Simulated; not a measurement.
**PBE and r2SCAN on defects in fcc Pd**

Formation energies from pure Pd and from alpha boron; black phosphorus; graphite; ½ Cl2; ½ F2, every term with the same functional: PBE relaxations, and r2SCAN in PBE's cell and at PBE's places, which aren't its own minimum, while each reference phase is relaxed with its own functional. Where PBE's cell is larger than r2SCAN's own, r2SCAN sees the host under tension, which lowers the energy of atoms that need room, so part of the difference between the columns is strain; its size wasn't measured here.

Columns by functional: PBE, PAW; r2SCAN on PBE geometries, PAW. Neutral supercells at the host's relaxed lattice constants (Pd 32 sites, 6×6×6 shifted k-points), energies extrapolated to zero smearing, cell size and k-points not converged, no vibrational terms. The fixed cell raises the energies of self-interstitials and interstitial Cl in Pd, interstitial F in Pd (neighbours pushed by over 0.15 Å), by an amount not measured here. The defect cells aren't spin-polarised. Graphite stands without a dispersion term. The relaxations kept the symmetry of the starting sites, so a site may be a saddle.

```json
[
 {"defect": "B interstitial (octahedral)", "E_f, PBE (eV)": "-1.11", "E_f, r2SCAN (eV)": "-1.44"},
 {"defect": "P on the Pd site", "E_f, PBE (eV)": "-0.78", "E_f, r2SCAN (eV)": "-0.74"},
 {"defect": "C interstitial (octahedral)", "E_f, PBE (eV)": "0.56", "E_f, r2SCAN (eV)": "0.25"},
 {"defect": "Cl on the Pd site", "E_f, PBE (eV)": "1.46", "E_f, r2SCAN (eV)": "withheld"},
 {"defect": "F interstitial (tetrahedral)", "E_f, PBE (eV)": "1.54", "E_f, r2SCAN (eV)": "0.71"},
 {"defect": "B on the Pd site", "E_f, PBE (eV)": "1.72", "E_f, r2SCAN (eV)": "1.88"},
 {"defect": "Cl interstitial (octahedral)", "E_f, PBE (eV)": "3.41", "E_f, r2SCAN (eV)": "2.60"},
 {"defect": "Pd interstitial started as a split pair with Pd (split with Pd along <100>)", "E_f, PBE (eV)": "4.87", "E_f, r2SCAN (eV)": "4.09"}
]
```

Problem. Fit a straight line y = a + b·x to the 7 complete rows (x: E_f, PBE (eV); y: E_f, r2SCAN (eV)) and predict the withheld row, Cl on the Pd site.

Solution. Means x̄ = 1.459, ȳ = 1.050; Σ(x − x̄)² = 27.937, Σ(x − x̄)(y − ȳ) = 24.706; so b = 0.8844 and a = ȳ − b·x̄ = -0.2399, with R² = 0.97 and a root-mean-square residual of 0.30. At x = 1.46 the line gives ȳ + b(x − x̄) = 1.05.

The run for Cl on the Pd site gave 1.17, so the line lies 0.12 too low.

Over all 8 rows r2SCAN less PBE is -0.39 eV on average (median -0.32, from -0.83 to 0.16); the rows are of unlike kinds, so the high R² of such a line mostly reflects the spread of x.
